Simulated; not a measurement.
Take BeTe in the zinc blende structure (space group F-43m, No. 216) as the base.

```xyz
2
Lattice="0.0000 2.8023 2.8023 2.8023 0.0000 2.8023 2.8023 2.8023 0.0000" Properties=species:S:1:pos:R:3 pbc="T T T"
Te     1.4011     1.4011     1.4011
Be     0.0000     0.0000     0.0000
```

Cartesian axes are those of the cell as printed.

All numbers come from PBEsol (PAW; 420 eV plane waves; scalar-relativistic without spin-orbit coupling).

Free-standing slabs (2 atom(s) a layer) normal to [110] with 15 Å of vacuum; in-plane cell held at bulk.

One change was made to it. Results:

```tsv
quantity	base	after
gap character	–	direct at U
band gap	1.84 eV	1.76 eV
shortest interatomic distance	2.427 Å	2.202 Å
```

What was done to the base?
A. 1 layer
B. 6 layers
C. 2 layers

A, 1 layer. For comparison, the band gap in the other runs: 2 layers gives 2.49 eV; 6 layers gives 1.58 eV.

Spin-orbit coupling, missing from the scalar runs, can matter with Te. No phonon test of stability was made. Labels are those of the standard path for the cell's own space group.
